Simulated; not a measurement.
## TlBiS2: pressure 2.1 GPa

The reference is TlBiS2 (space group R-3m, No. 166; a = 4.1572 Å, c = 22.3342 Å (hexagonal axes)).

It is then changed as follows: a hydrostatic pressure of 2.1 GPa.

Level of theory: Kohn–Sham DFT with the PBE functional, run with PAW and 420 eV plane waves, without spin-orbit coupling. Settings: 9×9×9 k-points, 0.05 eV Fermi–Dirac smearing.

The volume per atom falls by 1.27 Å³ (27.86 Å³ → 26.59 Å³) and the density goes up by 0.339 g/cm³, from 7.12 g/cm³ to 7.45 g/cm³. The c/a ratio decreases by 0.032 (5.372 → 5.340) and the shortest interatomic distance drops by 0.025 Å, from 2.866 Å to 2.841 Å. The enthalpy H = E + PV relative to the base's energy amounts to +0.36 eV/atom and the band gap falls by 0.17 eV to 0.33 eV. The gap character is still direct at Γ and the mean gap deformation potential ΔEg/Δln V comes out as +3.7 eV. The width of the top valence band goes up by 0.33 eV to 2.05 eV and the electron mass becomes 0.14 mₑ along c, 0.15 mₑ across (at Γ) (base: 0.21 mₑ along c, 0.15 mₑ across (at Γ)). The hole mass changes from 0.25 mₑ along c, 0.23 mₑ across (at Γ) to 0.15 mₑ along c, 0.17 mₑ across (at Γ) and the valence-band top at Γ (three highest levels, from the VBM) goes from 0.00, -1.44, -1.44 eV to 0.00, -1.69, -1.69 eV.

Final structure:

```xyz
4
Lattice="2.0507 1.1840 7.3009 -2.0507 1.1840 7.3009 0.0000 -2.3680 7.3009" Properties=species:S:1:pos:R:3 pbc="T T T"
Tl     0.0000     0.0000    10.9513
Bi     0.0000     0.0000     0.0000
S      0.0000     0.0000     5.7310
S      0.0000     0.0000    16.1717
```

Cost of the whole job for the changed cell (relaxation, final SCF and bands): about 90 core-seconds (a rough figure).

With Bi and Tl present, leaving out spin-orbit coupling can change the band edges. Load acts through the strain it causes; cell and atoms are relaxed under it. Effective masses come from finite differences of ±0.01 Å⁻¹. Whether these cells are dynamically stable was not tested.
